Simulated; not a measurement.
Consider this model of amorphous C120.

```xyz
120
Lattice="10.6502 0.1453 0.1951 0.1453 10.7130 -0.1054 0.1950 -0.1054 10.3095" Properties=species:S:1:pos:R:3 pbc="T T T"
C      4.9565     2.8433     7.7778
C      9.8289     0.8468     0.7147
C      2.8361     0.4159     8.6612
C      1.7097     3.4436     0.5863
C      9.4447     6.7473     4.1827
C      3.5639     6.1996     3.0567
C      8.6744     4.3389     0.2268
C      7.5680     4.3256     3.3619
C     10.1807     2.3608     7.1018
C      4.0032     0.1181     4.0175
C      9.9033     6.7771     0.5219
C      0.3039     1.4430     7.8509
C      8.9017     4.3151     5.5422
C      1.2916     3.5113     7.5981
C      1.1442     6.1009     3.1626
C      0.4853     0.0399     7.9110
C      4.8679     1.6057     1.4040
C      2.0901     8.1745     2.4132
C      2.6084     0.3472     4.1981
C      2.2863     4.6528     0.1363
C      2.5931     3.8408     7.1612
C     10.3262     1.8453     5.7322
C      5.8141     2.9715     6.5680
C      7.6981     4.4045     6.1987
C      3.8785     4.7462    10.3053
C      2.1681     6.2344     8.8009
C      0.3681     0.5874     3.9589
C      0.8908     1.6168     4.8459
C      6.6514     5.1092    10.1168
C      2.1013     8.8283     8.2778
C      6.0880     3.7662    10.1719
C      7.8654     2.0809     2.8546
C      8.7060     8.9966     1.6952
C      4.6361     1.3375     4.4268
C     10.6602    10.3019     0.9776
C      8.2718     0.2688     4.9216
C     10.7166     6.1354     4.2783
C      8.4663     6.7523     0.1141
C      6.5196     3.9287     5.6581
C      6.6640     2.4561     9.6596
C      3.3615     7.6440     2.8786
C      2.3981     5.5922     3.6105
C      5.6076     1.9950     8.8025
C      4.5105     3.7340     0.2705
C      8.7230     0.7782    10.3853
C      5.2081     0.6255     8.6359
C      8.0369     3.2286     0.8673
C      2.4401     4.8138     6.0844
C      4.4654     9.0995     8.8973
C      0.3358     5.5674     5.4688
C      8.1400     9.8637     8.4525
C      5.7997     6.2467     9.9132
C     10.8526     5.5393    10.3704
C      1.4502     1.1899     1.0956
C      3.6144     2.3444     4.7306
C      8.7213     3.6868     4.2347
C      6.8272     8.6094     3.1060
C      8.8184     2.3314     3.8919
C      1.6196    10.4555     3.4965
C      6.4351     7.5373     9.7661
C      6.2924     3.9543     4.2300
C      8.4280    10.1277     9.8448
C      9.4753     1.1601     4.6028
C      3.5401     2.8777     7.7607
C      7.7692     7.7371    10.2613
C      0.1727     1.7378     0.6720
C      8.8628    10.3485     7.3401
C      5.9893     1.3282     4.7537
C     10.0799     4.3576     0.2448
C      1.4736     6.6256     7.5476
C      7.6882     3.3205     2.1699
C     10.6420     7.6946     1.4016
C      4.3819     6.0034     9.7786
C      1.5987     5.4583     9.8238
C      1.1188     8.0151     7.6324
C      5.7738     7.6686     2.9893
C      6.0248     6.3022     2.8947
C      5.8675     8.6688     9.0547
C     10.0992     9.0608     1.3580
C      3.4309     6.8214     9.0678
C      6.2517    10.6583     7.7124
C      8.0148     9.2053     0.4195
C      6.7365     9.4865     8.3435
C      0.3190     3.1482     0.4070
C      7.0197     1.0251     2.7488
C      3.9105     2.4748     0.8704
C      4.8340     5.5424     3.1317
C      4.9748     4.2938     3.8250
C      1.0929     7.2059     2.1032
C      2.6944     1.8229     8.3956
C      6.6903     0.5097     6.7240
C      1.8363     9.6355     2.2983
C      7.4107     5.8348     3.0672
C      4.8881     9.7074     3.5791
C      8.1060     8.1970     2.6969
C      7.8955     1.9496    10.2979
C      1.8953    10.2403     8.2621
C      2.4766     2.2849     0.9607
C      4.5402     8.3625     3.1365
C      9.3087     7.5402     5.3359
C      4.2388    10.5301     8.7964
C      1.4696     5.8548     6.3895
C      5.8881     1.1715     1.9426
C     10.6695     3.7396     7.1182
C      2.3450     1.5994     4.8132
C      2.7478     4.6720     4.7315
C      9.7528     8.0222     6.3810
C      8.4039     6.8191     3.1725
C      6.2502     1.7273     6.0987
C      3.3824     8.2409     8.7333
C     10.3014    10.0554     7.4915
C     10.6084     8.7130     7.2418
C      6.9378     0.3146     4.0813
C     10.1987     4.6618     6.1526
C      6.3298     9.7796     3.6355
C      1.3633    10.4701     1.2129
C      3.8087     3.7054     4.4530
C      8.1163    10.7268     6.1605
C      8.0810     5.3419    10.2320
C      1.3733     2.2502     8.2364
```

Computed with PBE-D3(BJ), scalar-relativistic without spin-orbit coupling (plane waves to 420 eV, PAW). In the spin-polarised cell the level spacing at the Fermi energy can part levels of unlike spin.

A CHGNet melt-quench gave the starting glass, which DFT then relaxed. The hot cell started wider than the set density and was brought back towards it in steps. It is the lowest in DFT energy of 4 quenches. It is a model cell: composition and starting density were chosen by hand, and all elements were melted together. The geometry includes D3(BJ) dispersion. A short ab initio anneal came between quench and relaxation. Its density started from a set value of 1.94 and ended at 2.04 g/cm³. The simulated quench (nominally 410 K/ps over its main leg) is rapid and tends to freeze in more defects than a deposited or slowly cooled glass has. One small periodic cell is one sample of the glass; other quenches scatter about these values. Volume and shape were free in the relaxation. On a 2×2×2 Γ-centred mesh force components of up to 0.19 eV/Å stay, since the relaxation ran on one k-point at (1/4, 1/4, 1/4).

Bonds are counted up to C-C 1.74 Å.

### Question
Give the coordination numbers, mean bond lengths and angles.

### Answer

- Mean coordination of C = 2.98 (5 with 2, 112 with 3, 3 with 4)
- Mean C-C bond = 1.443 Å (spread 0.051 Å, 179 counted)
- Bond angle at C = mean 119.1°, spread 10.8°

### Question
Which atoms depart from the most common coordination of their element?

### Answer
C8 has 4 (C93 1.55 Å, C71 1.56 Å, C56 1.58 Å, C61 1.59 Å); C17 has 2 (C103 1.23 Å, C86 1.40 Å); C24 has 2 (C13 1.37 Å, C39 1.38 Å); C63 has 4 (C58 1.52 Å, C36 1.53 Å, C22 1.57 Å, C27 1.66 Å); C100 has 2 (C107 1.23 Å, C5 1.41 Å); C103 has 2 (C17 1.23 Å, C85 1.40 Å); C107 has 2 (C100 1.23 Å, C112 1.40 Å); C113 has 4 (C115 1.50 Å, C85 1.51 Å, C68 1.54 Å, C36 1.58 Å).
